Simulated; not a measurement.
Worked example: relaxation of the atoms of a (001) slab of CsPbCl3 (cut from a parent of space group no. 221; 10 atoms in the cell).

Level of theory: PBEsol, PAW files made with PBE (plane waves).

```
CsPbCl3
1.0
    5.67984     0.00000     0.00000
    0.00000     5.67984     0.00000
    0.00000     0.00000    20.51970
Cs Pb Cl
2 2 6
Direct
  0.99662   0.00092   0.43056
  0.99763   0.00049   0.70767
  0.49984   0.50282   0.29304
  0.49895   0.49950   0.56893
  0.00095   0.50071   0.29238
  0.50550   0.00071   0.29124
  0.49391   0.49900   0.43018
  0.99925   0.49577   0.57069
  0.50642   0.00518   0.56957
  0.50092   0.49489   0.70735
```

Reference input (self-consistent single point, DFT, PBEsol, plane waves, PAW files made with PBE): basis.ecutwfc = 420 eV; kpoints.mp_grid.grid = 3 3 1; hamiltonian.xc = pbesol; hamiltonian.pseudopotentials = {kind: paw} (the program's default PAW files); scf.occupations.method = cold; scf.occupations.width = 0.1 eV. This run's input differs from it in these lines:

```diff
@@ -25,2 +25,3 @@
   occupations: { method: cold, width: 0.1 eV }
+relax: {}
 output:
```

The program printed (abridged):

```
   [... SCF lines of the steps left out ...]
relax step   1: F+E_penalty+E_count = -41065.30079502 eV  Δ(F+E_penalty+E_count) = +0.000e0 eV  max|allowed force component| = 5.445e-1 eV/Å  Δτ_max = 0.0000 Å  (7 SCF iters, dr2 threshold 2.50e-6 eV, accepted)
relax step   2: F+E_penalty+E_count = -41065.44820401 eV  Δ(F+E_penalty+E_count) = -1.474e-1 eV  max|allowed force component| = 3.307e-1 eV/Å  Δτ_max = 0.1941 Å  (5 SCF iters, dr2 threshold 1.85e-5 eV, accepted)
   [... lines left out ...]
relax step  15: F+E_penalty+E_count = -41065.66714736 eV  Δ(F+E_penalty+E_count) = -1.248e-4 eV  max|allowed force component| = 8.121e-3 eV/Å  Δτ_max = 0.0165 Å  (5 SCF iters, dr2 threshold 5.38e-7 eV, accepted)
relax step  16: F+E_penalty+E_count = -41065.66714737 eV  Δ(F+E_penalty+E_count) = -7.480e-9 eV  max|allowed force component| = 8.132e-3 eV/Å  Δτ_max = 0.0000 Å  (2 SCF iters, accepted)
relax step  17: F+E_penalty+E_count = -41065.66720448 eV  Δ(F+E_penalty+E_count) = -5.711e-5 eV  max|allowed force component| = 6.862e-3 eV/Å  Δτ_max = 0.0119 Å  (5 SCF iters, accepted)
Stability not checked (fill_not_monotonic)
Free energy (F): -41065.667204 eV
Internal energy: -41065.667204 eV  (E = F + TS)
E sigma→0 (E₀):  -41065.667204 eV
Fermi energy:    0.507261 eV
--- Forces (eV/Å), atoms counted from 1 ---
  atom   1  Cs    -0.00062347     0.00047334     0.00402848
  atom   2  Cs     0.00128233     0.00274537    -0.00140227
  atom   3  Pb     0.00090150     0.00647509    -0.00686575
  atom   4  Pb     0.00022009    -0.00130375    -0.00431522
  atom   5  Cl    -0.00192769     0.00069740    -0.00101041
  atom   6  Cl     0.00009383    -0.00539811    -0.00164072
   [... lines left out ...]
    - { symbol: Cl, position: [0.5056829334115552, 0.4889689299520708, 0.42845615717668406] }
    - { symbol: Cl, position: [-0.006362332763033375, 0.5353473207805441, 0.5731985092369125] }
    - { symbol: Cl, position: [0.48863384213494226, 0.01538950254030743, 0.5725144067903537] }
    - { symbol: Cl, position: [0.4997802009940527, 0.4802604990150661, 0.7050059240772324] }
```

The run converged. 

Summary of the result:
Free energy E − TS (on the zero of these files): -41065.6672 eV
Top of the valence band (on the code's own zero): -1.44 eV
Gap on the k-point mesh: 3.75 eV
Pressure averaged over the cell with its vacuum: -0.27 GPa
Largest force (vector length): 0.009 eV/Å
Relaxation steps: 17

The starting cell comes from a database of computed structures (which also holds hypothetical and non-ambient phases and stackings), without a prior relaxation at this level. The slab is cut from that crystal, and its faces start unrelaxed. Its atoms were displaced at random. Spin-orbit coupling is off. Spin polarisation is off, though cut faces can carry moments; a gap of a slab can lie between surface states. The two faces of this cut differ, and no dipole correction was used.

Cost on one core of a shared machine: roughly 4 min.

Keys are those of the program.
